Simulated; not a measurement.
A self-consistent single point of ZnAl2O4 (Fd-3m, 14 atoms in the cell) with the unnamed code.

Method of the run: PBEsol, PAW files made with PBE (plane waves; the unnamed code).

```
CELL_PARAMETERS angstrom
      0.00000     4.02477     4.02477
      4.02477     0.00000     4.02477
      4.02477     4.02477     0.00000
ATOMIC_POSITIONS crystal
  Al 0.62500 0.12500 0.62500
  Al 0.12500 0.62500 0.62500
  Al 0.62500 0.62500 0.12500
  Al 0.62500 0.62500 0.62500
  Zn 0.00000 0.00000 0.00000
  Zn 0.25000 0.25000 0.25000
  O  0.38900 0.83300 0.38900
  O  0.41700 0.86100 0.86100
  O  0.38900 0.38900 0.83300
  O  0.86100 0.41700 0.86100
  O  0.38900 0.38900 0.38900
  O  0.86100 0.86100 0.86100
  O  0.83300 0.38900 0.38900
  O  0.86100 0.86100 0.41700
```

Reference input (self-consistent single point, DFT, PBEsol, plane waves, PAW files made with PBE): basis.ecutwfc = 420 eV; kpoints.mp_grid.grid = 4 4 4; hamiltonian.xc = pbesol; hamiltonian.pseudopotentials = {kind: paw} (the program's default PAW files); scf.occupations.method = gaussian; scf.occupations.width = 0.05 eV. This run's input differs from it in these lines:

```diff
@@ -35,2 +35,4 @@
     width: 0.05
+  convergence:
+    dr2_threshold: 1.0e-01 eV
 output:
```

Output, abridged:

```
SCF iter   1: F=—  HF=-13168.765691 eV  |F-HF|=—  |Δ(HF+E_count)|=         —  Δρ=1.25e-1  dr2=1.45e1  ethr=3.10e-3  ⟨swp⟩=6.9  Hψ=1981  notcnv=0  defer=19
all-band conjugate gradients solve this SCF's bands
preconditioner: auto → Resta (q_TF=auto, 2.535 Å⁻¹)
SCF iter   2: F=—  HF=-13164.577563 eV  |F-HF|=—  |Δ(HF+E_count)|=    4.19e0  Δρ=3.57e-2  dr2=1.18e0  ethr=3.10e-3  ⟨swp⟩=3.1  Hψ=964  notcnv=0  defer=60
   [... lines left out ...]
WARN: F and its Harris–Foulkes estimate disagree by 1.71e-2 eV at the final density (on a DFT+U run the figure also counts the on-site term, by absolute value) …
solved again in the potential of the output density, both published band edges move by more than their bars of 0.0100 and 0.0100 eV — the edges read 7.526 and …
SCF 1 converged in 4 iterations: F = -13163.998836 eV  dr2 = 7.23e-2
Stability not checked: this state was not tested for a lower state beside it, because too few of the mixer's solves of this state at the end of the SCF gave a …
Free energy (F): -13163.998836 eV
Internal energy: -13163.998836 eV  (E = F + TS)
E sigma→0 (E₀):  -13163.998836 eV
Fermi energy:    9.567119 eV
--- Forces (eV/Å), atoms counted from 1 ---
  atom   1  Al     0.00000000     0.00000000    -0.00000000
  atom   2  Al     0.00000000     0.00000000     0.00000000
  atom   3  Al     0.00000000    -0.00000000    -0.00000000
  atom   4  Al     0.00000000    -0.00000000    -0.00000000
  atom   5  Zn     0.00000000     0.00000000     0.00000000
   [... lines left out ...]
  atom  14  O     -0.05087724    -0.05087724     0.05087724
--- Stress (GPa, compression-positive) ---
        2.896504       0.000000       0.000000
        0.000000       2.896504      -0.000000
        0.000000       0.000000       2.896504
  P = ⅓ Tr σ = 2.8965 GPa (28.965 kbar)
  The stress holds the Pulay correction. Without it, at fixed plane waves, as pw.x and ABINIT print it: P = 2.3557 GPa
```

The run converged in 4 iterations. Against the reference run the free energy goes up by 2.0 meV/atom, the pressure goes from 3.32 to 2.90 GPa, the largest force goes from 0.099 to 0.088 eV/Å and the gap on the mesh hardly changes (4.090 to 4.081 eV).

The starting cell has typed, rounded lattice constants, without a prior relaxation at this level. Its lattice was rescaled by a random factor within 2.5 % of one. The unnamed code's pressure includes its estimate of the finite-basis (Pulay) stress. Without the estimate this run gives 2.36 GPa.

Keys are those of the unnamed code.
